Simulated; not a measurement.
zinc blende ZnTe; conventional cell a = 5.9965 Å, b = 5.9965 Å, c = 5.9965 Å, α = 90.00°, β = 90.00°, γ = 90.00°.

Dynamical quadrupoles are not included, which affects long acoustic waves in this non-centrosymmetric crystal.

Problem. By how much do the lattice constants and the volume change from 300 K to 800 K (the quasi-harmonic free energy, LDA), and how far does the bulk modulus soften?

Solution. a by 0.46 %, the volume by 1.40 %; B_T goes from 52.4 to 47.4 GPa. No phase change or melting is allowed for: the numbers belong to this structure as given.
